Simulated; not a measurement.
The reference is Re in the hcp (Mg type) structure (space group P6_3/mmc, No. 194; a = 2.776 Å, c = 4.481 Å; relaxed with 0.1 eV smearing). Axes: x lies along a and z along c of the hexagonal cell.

Level of theory: Kohn–Sham DFT with the PBE functional, run with PAW and 420 eV plane waves, no spin-orbit coupling.

Strains are applied to the cell and any free atomic positions relax.

One change was made to it. Results:

```json
[
 {"quantity": "pressure (mean of the normal stresses, compression positive)", "base": "0.0 GPa", "after": "0.0 GPa"},
 {"quantity": "energy relative to the base (free energy F)", "base": "0 meV/atom", "after": "+1.0 meV/atom"}
]
```

### Question
What was done to the base?
A) tensor shear ε_xz = +0.86 %
B) tensor shear ε_xz = +0.57 %
C) tensor shear ε_xz = +1.43 %
D) tensor shear ε_xz = +2.00 %

### Answer
B, tensor shear ε_xz = +0.57 %. For comparison, the energy relative to the base in the other runs: tensor shear ε_xz = +0.86 % gives +2.2 meV/atom; tensor shear ε_xz = +1.43 % gives +6.1 meV/atom; tensor shear ε_xz = +2.00 % gives +12 meV/atom.

Stability against distortions was not tested. The final runs are not spin-polarised.
